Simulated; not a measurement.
Registries of PtTe2 on InS (PtTe2 octahedral (1T); InS a predicted or substrate-bound sheet, here free; layers strained to one cell); energies are over the lowest registry tried, which need not be among these:

A. parallel, shifted by (2/3,1/3); facing Te over the In atoms of InS
B. parallel, shifted by (1/3,2/3); facing Te over the empty hollows of InS, with neither In nor S below
C. parallel, no shift; facing Te atop S

Level of theory: PBE+D3(BJ) (plane waves to 420 eV, PAW). No spin–orbit coupling; with elements this heavy it can move edges by tenths of an eV. A dipole correction is on.

Task: Order them by energy over the lowest registry, lowest first.

Result: B (0.0 meV/Å²), A (1.1 meV/Å²), C (9.5 meV/Å²)
